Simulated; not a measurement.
**HfC with two functionals, 7 layers**

Start from HfC in the rock salt structure (space group Fm-3m, No. 225; a = 4.652 Å). Axes: x, y, z lie along the cube axes.

(Cell as relaxed with PBE.)

Levels (PAW): PBE (420 eV, without spin-orbit coupling); r2SCAN (500 eV, no SOC).

Each level relaxes its own structure.

```tsv
base	PBE	r2SCAN
volume per atom	12.58 Å³	12.49 Å³
lattice parameter a	4.652 Å	4.641 Å
band gap	zero	zero
```

Perturbation: a free-standing slab of 7 layers (14 atoms, 2 a layer) is cut normal to the z axis, with 15 Å of vacuum and the in-plane cell held at bulk.

| quantity | PBE | r2SCAN |
|---|---|---|
| shortest interatomic distance | 2.224 Å | ___ |
| excess energy per area of both faces (slab less bulk energy over the cell's area: twice a surface energy) (uncertain by up to 0.2 J/m²) | 3.4 J/m² | ___ |
| band gap | zero | ___ |

Given the PBE results, estimate those of r2SCAN.


- shortest interatomic distance, r2SCAN: 2.220 Å
- excess energy per area of both faces (slab less bulk energy over the cell's area: twice a surface energy) (uncertain by up to 0.2 J/m²), r2SCAN: 3.7 J/m²
- band gap, r2SCAN: zero

PBE's shortest interatomic distance lies 0.004 Å above r2SCAN's (0.2 %); PBE's excess energy per area of both faces lies 0.3 J/m² below r2SCAN's; the two agree on the band gap. Neither level is exact; r2SCAN is the comparison here, not a measurement.

Slab and bulk use different k-meshes, which limits the precision of the excess energy. No phonon test of stability was made. The final runs are not spin-polarised.
